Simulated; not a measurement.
A bare Ta wire along [100], 5 atoms a period, relaxed period 3.129 Å, atoms relaxed at each strain.

```csv
strain,energy (meV a period),axial force (nN)
-0.015,+10.0,-0.74
+0.015,+8.2,+0.51
```

The numbers are results of PBE (plane waves to 420 eV, PAW), not measurements. Mesh 1×1×20. No spin polarisation, so a magnetic state wasn't tested. One-dimensional cell, images about 11 Å apart. An idealised model, cut from the bulk lattice. Only distortions within the start's symmetry and period were free. Values not marked SOC lack spin–orbit coupling. Buckling under compression is shut out by symmetry and the short period. Energies are free energies at a Fermi–Dirac width of 0.05 eV, from the unstrained cell.

Largest distance between nuclei across the axis 4.2 Å.

**Question.** Work out the axial stiffness dF/dε in two ways, and what it means for a modulus.

**Answer.** From the forces: (+0.51 − (-0.74))/0.030 = 41.7 nN. From the energies: (E₊ + E₋)/(ε² c) = 0.0182 eV/(0.015² × 3.129 Å) = 25.85 eV/Å = 41.4 nN. The two agree to within 1 %. A modulus needs an area, which is a convention at this size: a disc as wide as the nuclei (4.2 Å) gives 301 GPa, one 2.5 Å wider 118 GPa.
